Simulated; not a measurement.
A calculation on InGaP2 (R3m, No. 160, 4 atoms in the cell; start mp-1223642) returned lattice constant a 3.999 Å, lattice parameter c 19.684 Å, bulk modulus 73.5 GPa, cohesive energy 3.67 eV/atom.

Question: Which level of theory produced these numbers?
A. LDA
B. PBE
C. r²SCAN
D. PBEsol

Answer: D, PBEsol

The others give: LDA 3.964 Å, 19.514 Å, 78.1 GPa, 4.11 eV/atom; PBE 4.053 Å, 19.935 Å, 65.8 GPa, 3.28 eV/atom; r²SCAN 4.014 Å, 19.764 Å, 75.4 GPa, 3.41 eV/atom.

Unless a cell is named, each level is at its own relaxed cell (LDA 22.12, PBE 23.64, PBEsol 22.72, r²SCAN 22.98 Å³/atom).

Caveats: the bulk modulus is −V dP/dV from two relaxed cells at ±2 % in volume (LDA, PBE, r²SCAN, PBEsol); the relaxation could not lower the start's symmetry, so the cell can be a saddle point above a distorted one (LDA, PBE, r²SCAN, PBEsol). The program's density-functional and Hartree–Fock values are scalar-relativistic unless marked +SOC, with PAW data made under PBE.

A start named mp-… is a Materials Project structure, which need not be a measured phase.
